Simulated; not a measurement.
## Input and output of a self-consistent single point for a (111) slab of KI (cut from a parent of space group no. 225; 16 atoms in the cell)

Level of theory: PBE, PAW files (plane waves).

Input as run:

Input:
```yaml
# KI
crystal:
  lattice:
    - [9.919324, 0.000000, 0.000000]
    - [4.959662, 8.590386, 0.000000]
    - [0.000000, 0.000000, 18.135700]
  atoms:
    - { symbol: K, position: [0.750000, 0.750000, 0.443611] }
    - { symbol: K, position: [0.250000, 0.250000, 0.443611] }
    - { symbol: K, position: [0.750000, 0.250000, 0.443611] }
    - { symbol: K, position: [0.250000, 0.750000, 0.443611] }
    - { symbol: K, position: [0.416667, 0.416667, 0.669161] }
    - { symbol: K, position: [0.916667, 0.916667, 0.669161] }
    - { symbol: K, position: [0.416667, 0.916667, 0.669161] }
    - { symbol: K, position: [0.916667, 0.416667, 0.669161] }
    - { symbol: I, position: [0.916667, 0.916667, 0.330839] }
    - { symbol: I, position: [0.416667, 0.416667, 0.330839] }
    - { symbol: I, position: [0.916667, 0.416667, 0.330839] }
    - { symbol: I, position: [0.416667, 0.916667, 0.330839] }
    - { symbol: I, position: [0.583333, 0.583333, 0.556389] }
    - { symbol: I, position: [0.083333, 0.083333, 0.556389] }
    - { symbol: I, position: [0.583333, 0.083333, 0.556389] }
    - { symbol: I, position: [0.083333, 0.583333, 0.556389] }
kpoints:
  mp_grid:
    grid: [3, 3, 1]
hamiltonian:
  xc: pbe
  pseudopotentials:
    paw: { folder: ./paw }
    kind: paw
efield:
  axis: 3
  dipole_correction: true
scf:
  occupations:
    method: cold
    width: 0.01 Ry
output:
  forces: true
  eigenvalues: true
```

Output (repeated stretches shortened):

```
WARN the atoms were moved onto the symmetric positions of the space group found under crystal.symmetry.tolerance 1.0e-5 (fractional …
WARN basis.ecutwfc = 420 eV, the default
WARN dft: RAYON_NUM_THREADS=1 ignored (pool sized by the plan → 1); use --threads N
Pseudopotentials: kind: paw
Pseudopotential: K, paw, valence charge 9
Pseudopotential: I, paw, valence charge 17
Crystal: 16 atoms, lattice volume = 1545.358 Å³
Basis set: ecut = 420 eV, 30217 PW (Γ), exchange–correlation on 144×144×250 points (8 copies of the dense FFT grid, shifted against one another)
Bands: 125, of which v1, the nominal top of the filled ones, is band 104 counted from 1 (103 counted from 0)
Symmetry: 24 space group operations
Space group: P3m1 (ITA 156), of the structure as read, at distance tolerance 1.2e-4 Å
k-points: 3 of 9 (time reversal used)
Initial density: superposition of atomic densities (neutral atoms: chi_scale 0, normalization atom)
Initial wavefunctions: pseudopotential atomic-orbital guess
Eigensolver: davidson
Functional: x = pbe(κ = 0.804, μ = 0.2195149727645171), c = pbe(β = 0.06672455060314922)
SCF iter   1: F=—  HF=-72429.886516 eV  |F-HF|=—  |Δ(HF+E_count)|=         —  Δρ=1.02e-2  dr2=1.83e1  ethr=3.10e-3  p=0.000 e·Å  D=1.75e-5 V/Å  ΔV_dip=-0.00 eV  dr2_dipole=1.22e1  V_vac-E_F(+/−)=5.34/5.34 eV  ⟨swp⟩=14.3  Hψ=2092  notcnv=0
all-band conjugate gradients solve this SCF's bands
efield: sawtooth ramp at fractional position 0.9500 (placed from the atoms, in the widest stretch of the axis that holds none …
preconditioner: auto → Resta (q_TF=auto, 1.953 Å⁻¹)
SCF iter   2: F=—  HF=-72473.477389 eV  |F-HF|=—  |Δ(HF+E_count)|=    4.36e1  S|Δr|=    0.00e0  Δρ=6.35e-2  dr2=1.84e3  ethr=3.10e-3  p=5.183 e·Å  D=6.07e-1 V/Å  ΔV_dip=-11.01 eV  dr2_dipole=1.86e3  V_vac-E_F(+/−)=-2.44/8.57 eV  ⟨swp⟩=12.0  Hψ=1396  [...]
   [... lines left out ...]
SCF iter  18: F=-72422.331705 eV  HF=-72422.331705 eV  |F-HF|=3.97e-8  |Δ(HF+E_count)|=   4.62e-8  S|Δr|=    0.00e0  Δρ=5.87e-7  dr2=3.18e-8  ethr=4.81e-11  p=2.281 e·Å  D=2.67e-1 V/Å  ΔV_dip=-4.84 eV  dr2_dipole=2.74e-8  V_vac-E_F(+/−)=2.28/7.13 eV [...]
WARN: efield: at this solve's end the planar-averaged density reaches 5.92e-4 e/Å³ inside the ramp window [0.8949, 0.1051] (bound 1e-5 e/Å³) …
SCF 1 converged in 18 iterations: F = -72422.331705 eV  dr2 = 3.18e-8
SCF converged after 18 iterations
Stability not checked (fill_not_monotonic)
Free energy (F): -72422.331705 eV
Harris-Foulkes:  -72422.331705 eV  (|F-HF|=3.97e-8)
Internal energy: -72422.395777 eV  (E = F + TS)
E sigma→0 (E₀):  -72422.353062 eV
Entropy (-TS):   0.064072 eV (4.005 meV/atom)
Fermi energy:    -0.651929 eV
Dipole field:    D = 0.267144 V/Å  (p = 2.281458 e·Å, saw-weighted, corrected)
Work function:   Φ+ = withheld (plateau slope 7.1e-2 eV/Å)   Φ− = 7.1353 eV
Levels:          The Fermi level and band energies are counted from a zero that moves with the ramp; work functions are not
Vacuum region:   at the solve's end the planar-averaged density reaches 5.92e-4 e/Å³ inside the ramp window [0.8949, 0.1051] (bound 1e-5 e/Å³)
--- Per-component energies (eV) ---
  E_band       = -5108.974423
  E_kinetic    = 3304.400528
  E_local      = -68085.149567  (includes V_loc(G=0)·N_el)
  E_nonlocal   = 1026.341842
  E_hartree    = 31850.212910
  E_xc         = -1942.069789
  E_vxc        = -2204.899078  (∫ρ·V_xc dr)
  E_paw        = -44528.866464  (= ΣΔE_a)
  E_vpaw       = -2868.126697  (= ΣTr[D̂ρ^β])
  E_aug_tail   = -0.020027  (compensation charges beyond the density's cutoff)
  E_efield     = 0.304739  (sawtooth field / dipole correction)
  E_vefield    = 18.093071  (∫n·V_field dr)
  E_ewald      = 5952.450051
  E_smearing   = 0.064072  (= −TS)
  E_closure    = 0.000000  (closes the sum)
  Σ components = -72422.331705   (vs F -72422.331705, Δ=0.00e0)
--- Forces (eV/Å), atoms counted from 1 ---
  atom   1  K     -0.00000000    -0.00000000    -0.70469735
  atom   2  K     -0.00000000    -0.00000000    -0.70469735
  atom   3  K     -0.00000000    -0.00000000    -0.70469735
  atom   4  K     -0.00000000    -0.00000000    -0.70469735
  atom   5  K     -0.00000000    -0.00000000    -0.35862257
  atom   6  K     -0.00000000    -0.00000000    -0.35862257
  atom   7  K     -0.00000000    -0.00000000    -0.35862257
  atom   8  K     -0.00000000    -0.00000000    -0.35862257
  atom   9  I      0.00000000     0.00000000     0.35955902
  atom  10  I      0.00000000     0.00000000     0.35955902
  atom  11  I      0.00000000     0.00000000     0.35955902
  atom  12  I      0.00000000     0.00000000     0.35955902
  atom  13  I      0.00000000    -0.00000000     0.70012168
  atom  14  I      0.00000000    -0.00000000     0.70012168
  atom  15  I      0.00000000    -0.00000000     0.70012168
  atom  16  I      0.00000000    -0.00000000     0.70012168
  max |Σ_I F_I| component: 1.46e-2 eV/Å
--- Band table (eV) ---
  k-point 0: bands = ["-45.8880", "-45.8879", "-45.8879", "-45.8879", "-45.8868", "-45.8868", "-45.8868", "-45.8868", "-45.8868", "-45.8868", "-45.8868", "-45.8868", "-45.8755", "-45.8755", "-45.8755", "-45.8755", "-45.8755", "-45.8754", "-45.8754", [...]
  k-point 1: bands = ["-45.8880", "-45.8879", "-45.8879", "-45.8879", "-45.8868", "-45.8868", "-45.8868", "-45.8868", "-45.8868", "-45.8868", "-45.8868", "-45.8868", "-45.8755", "-45.8755", "-45.8755", "-45.8755", "-45.8755", "-45.8754", "-45.8754", [...]
  k-point 2: bands = ["-45.8879", "-45.8879", "-45.8879", "-45.8879", "-45.8868", "-45.8868", "-45.8868", "-45.8868", "-45.8868", "-45.8868", "-45.8868", "-45.8868", "-45.8755", "-45.8755", "-45.8755", "-45.8754", "-45.8754", "-45.8754", "-45.8754", [...]
```

The run converged in 18 iterations.

The starting cell comes from a database of computed structures (which also holds hypothetical and non-ambient phases and stackings), without a prior relaxation at this level. The slab is cut from that crystal, and its faces are unrelaxed. Its lattice was rescaled in the plane by a random factor within 2.5 % of one. Spin-orbit coupling is off. Spin polarisation is off, though cut faces can carry moments. The cut is polar, with K on one face and I on the other and nothing to compensate it: the large dipole and the missing gap belong to this ideal thin slab, not to bulk KI, which is an insulator.

Cost on one core of a shared machine: roughly 90 s.
